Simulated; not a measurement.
For C (R-3m, No. 166, 4 atoms in the cell; start mp-2516584; flat graphene sheets in another stacking than ordinary graphite's), r²SCAN (PAW) gives:

| Item | Value |
|---|---|
| lattice constant a | 2.456 Å |
| c axis length | 21.917 Å |
| cohesive energy | 7.61 eV/atom |

### Question
What does PBE0 (plane waves, PAW) give for the same quantities?

### Answer

- lattice constant a: 2.449 Å (decreases by 0.3 %)
- lattice parameter c: 24.254 Å (rises by 11 %)
- cohesive energy: 7.68 eV/atom (rises by 0.07 eV/atom)

Changes are worked out from the printed values.

Unless a cell is named, each level is at its own relaxed cell (r²SCAN 9.54, PBE0 10.50 Å³/atom).

The sheets are held together mainly by dispersion, and neither level was run with a dispersion correction. The c axis, and with it the volume, is therefore unreliable at both levels, while a is set by the covalent bonds within the sheets.

Caveats: the relaxation could not lower the start's symmetry, so the cell can be a saddle point above a distorted one (r²SCAN, PBE0). The program's density-functional and Hartree–Fock values are scalar-relativistic unless marked +SOC, with PAW data made under PBE.

A start named mp-… is a Materials Project structure, which need not be a measured phase.
